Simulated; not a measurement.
**BeTe under a change: biaxial strain −2.50 %, plane normal [111], relaxed out of plane**

The parent structure is BeTe in the zinc blende structure (space group F-43m, No. 216; a = 5.664 Å). Axes: x, y, z lie along the cube axes.

It is then changed as follows: biaxial strain −2.50 %, plane normal [111], relaxed out of plane (Cartesian); in-plane vectors clamped, the third vector and the atoms free.

Level of theory: PBE, PAW, 420 eV (without spin-orbit coupling). Γ-centred 10×10×10 mesh, Fermi–Dirac width 0.05 eV.

```csv
quantity,base,changed,shift
volume per atom,22.71 Å³,21.80 Å³,-0.905 Å³
space group,F-43m (No. 216),R3m (No. 160),–
energy relative to the base (free energy F),0 meV/atom,+13 meV/atom,+13 meV/atom
band gap,2.03 eV,1.79 eV,-0.24 eV
gap character,–,"indirect, Γ → F",–
smallest direct gap,3.64 eV,3.15 eV,-0.495 eV
"valence-band top at Γ (three highest levels, from the VBM)","0.00, 0.00, 0.00 eV","0.00, 0.00, -0.31 eV",–
"valley order (the lowest conduction-band minima on the path, energy above the VBM, named in the base's zone)",X along ⟨100⟩ 2.03 eV; L along ⟨111⟩ 3.04 eV,X along [100] 1.79 eV; L along [1-11] 2.94 eV; Γ 3.15 eV,–
out-of-plane strain,–,+1.00 %,–
ratio −ε⊥/ε∥,–,0.40,–
mean in-plane stress (compression positive),–,+3.8 GPa,–
```

Final structure (turned so that z lies along the plane normal):

```xyz
2
Lattice="3.9046 0.0000 0.0000 1.9523 3.3815 0.0000 1.9523 -1.1272 3.3026" Properties=species:S:1:pos:R:3 pbc="T T T"
Be     0.0000     0.0000     0.0143
Te     3.9046     0.0000     2.4627
```

With Te present, leaving out spin-orbit coupling can change the band edges. No phonon test of stability was made. k-point labels follow each cell's own Brillouin zone.
